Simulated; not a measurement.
**How the formation enthalpy of L1₀ (CuAu-type) CoPt moves with the method**

No measured value is used here.

| level (code) | value (eV/atom) |
|---|---|
| LDA | -0.051 |
| PBE | -0.086 |
| PBEsol | -0.071 |
| r²SCAN | [?] |

### Question
Complete the blank.

### Answer

- r²SCAN, value (eV/atom): -0.151

Spin-polarised runs: LDA (parallel moments), PBE (parallel moments), PBEsol (parallel moments), r²SCAN (parallel moments). Density-functional levels without +SOC have no spin–orbit coupling, which shifts binding energies of heavy elements. Each level is taken at its own relaxed cell. Cutoffs differ between the levels. The program's density-functional and Hartree–Fock values are scalar-relativistic unless marked +SOC, with PAW data made under PBE.
